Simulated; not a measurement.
Rutile ZnF2, treated with PBEsol (PAW).

Numerical settings: plane-wave cutoff 500 eV, 8×8×10 k mesh (along the axes of the cell as run), gaussian smearing 0.02 eV, scalar-relativistic PAW data made under PBE.

Cell (relaxed at this level):

Space group P4₂/mnm (No. 136); a = 4.718 Å, b = 4.718 Å, c = 3.128 Å, α = 90.00°, β = 90.00°, γ = 90.00°

```json
[
 {"atom": "Zn", "site": "2a", "symmetry": "m.mm", "x": "0.0000", "y": "0.0000", "z": "0.0000"},
 {"atom": "F", "site": "4f", "symmetry": "m.2m", "x": "0.3039", "y": "0.3039", "z": "0.0000"}
]
```

Task: Give the computed band gap.

Result: 
* **band gap**: 3.46 eV (on the SCF k mesh)

Measured, for comparison: band gap 7.5 ± 0.5 eV (temperature not stated, midpoint of the printed range; as tabulated in Kurzydłowski et al. (2020), arXiv:1912.01850). Computed (rounded) less measured: band gap -4.04 eV.

The computed numbers hold no vibrational or temperature effects.

Computing time: around 90 core-seconds (rough).
